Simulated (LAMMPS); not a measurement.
Quenches to 300 K at 1e+12 K/s and zero pressure across the composition of CdTe (zinc blende) with a share x of Te sites Se; each row starts from its own melt temperature.

Model: classical MD, pair style sw, file CdTeZnSeHgS0.sw (LAMMPS).

```json
[
 {"x": "0.25", "density": "5.63 g/cm³ (one sample)", "state": "glass"},
 {"x": "0.5", "density": "5.61 g/cm³ (one sample)", "state": "partly crystallised"},
 {"x": "0.75", "density": "5.57 g/cm³ (one sample)", "state": "crystallised with many defects, well above the perfect crystal in energy"}
]
```

Caution: a real melt of this alloy loses its more volatile elements when open, which the model leaves out.

Caution (rows 0.5; 0.75): the cell keeps the atom count and shape of the starting crystal, which eases freezing.
